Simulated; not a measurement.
A 53-atom cell of Mo vacancy + Hf on the Mo site in bcc Mo, charge 0, off equilibrium (a step of a relaxation). Calculation: PBE, PAW (plane waves to 420 eV). 4×4×4 shifted k-points, no spin polarisation. The relaxation began from host sites. No random moves were made, so the site's symmetry is held. Other starts of this defect can end lower.

```
53
Lattice="9.482 0.000 0.000 0.000 9.482 0.000 0.000 0.000 9.482" Properties=species:S:1:pos:R:3 pbc="T T T"
Hf     1.580     1.580     1.580
Mo     0.000     0.000     3.161
Mo     1.580     1.580     4.741
Mo     0.000     0.000     6.322
Mo     1.580     1.580     7.902
Mo     0.000     3.161     0.000
Mo     1.580     4.741     1.580
Mo     0.000     3.161     3.161
Mo     1.580     4.741     4.741
Mo     0.000     3.161     6.322
Mo     1.580     4.741     7.902
Mo     0.000     6.322     0.000
Mo     1.580     7.902     1.580
Mo     0.000     6.322     3.161
Mo     1.580     7.902     4.741
Mo     0.000     6.322     6.322
Mo     1.580     7.902     7.902
Mo     3.161     0.000     0.000
Mo     4.741     1.580     1.580
Mo     3.161     0.000     3.161
Mo     4.741     1.580     4.741
Mo     3.161     0.000     6.322
Mo     4.741     1.580     7.902
Mo     3.161     3.161     0.000
Mo     4.741     4.741     1.580
Mo     3.161     3.161     3.161
Mo     4.741     4.741     4.741
Mo     3.161     3.161     6.322
Mo     4.741     4.741     7.902
Mo     3.161     6.322     0.000
Mo     4.741     7.902     1.580
Mo     3.161     6.322     3.161
Mo     4.741     7.902     4.741
Mo     3.161     6.322     6.322
Mo     4.741     7.902     7.902
Mo     6.322     0.000     0.000
Mo     7.902     1.580     1.580
Mo     6.322     0.000     3.161
Mo     7.902     1.580     4.741
Mo     6.322     0.000     6.322
Mo     7.902     1.580     7.902
Mo     6.322     3.161     0.000
Mo     7.902     4.741     1.580
Mo     6.322     3.161     3.161
Mo     7.902     4.741     4.741
Mo     6.322     3.161     6.322
Mo     7.902     4.741     7.902
Mo     6.322     6.322     0.000
Mo     7.902     7.902     1.580
Mo     6.322     6.322     3.161
Mo     7.902     7.902     4.741
Mo     6.322     6.322     6.322
Mo     7.902     7.902     7.902
```

Q: Which atoms (counted from 1) feel the largest forces, and how much energy is released by the end of this relaxation?

A: 
```tsv
atom	Fx	Fy	Fz	size (eV/Å)
Hf1	-0.76	-0.76	-0.76	1.32
Mo26	0.62	0.62	0.62	1.08
Mo6	-0.59	0.37	-0.59	0.92
Mo2	-0.59	-0.59	0.37	0.92
Mo18	0.37	-0.59	-0.59	0.92
```
Relaxation lowers the energy by 0.33 eV.
